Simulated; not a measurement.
AlB2-type MgB2 was calculated with PBEsol-D3(BJ) (PAW).

Settings: plane-wave cutoff 520 eV, 24×24×16 k mesh (along the axes of the cell as run), Fermi–Dirac smearing 0.05 eV, scalar-relativistic PAW data made under PBE.

Equation-of-state points:

```csv
V (Å³/atom),E − E_lowest (meV/atom),P (GPa)
8.843,7.54,6.76
9.028,1.83,3.23
9.212,0.00,0.00
9.396,1.71,-2.94
9.580,6.65,-5.62
```

**Question.** Estimate the bulk modulus and its pressure derivative from these points.

**Answer.** V0 = 9.212 Å³/atom, B0 = 154 GPa, B′ = 3.6 (fit to the energies at full precision).

Shape and atoms are relaxed at each volume.

Measured, for comparison: bulk modulus 151 ± 5 GPa (room temperature, no zero-point or thermal correction, B' fixed at 4, our sources range from 147 to 151; as tabulated in Vogt et al. (2001), arXiv:cond-mat/0102480). Computed (rounded) less measured: bulk modulus +2 % (+2 % to +5 % over the range). A static lattice is as a rule a little smaller and stiffer than an uncorrected measurement, which narrows the difference in the bulk modulus and would widen misses of the other sign.

Note: the bulk modulus comes from volumes at which shape and atoms were relaxed.

Computing time: very roughly 2.8 core-minutes.
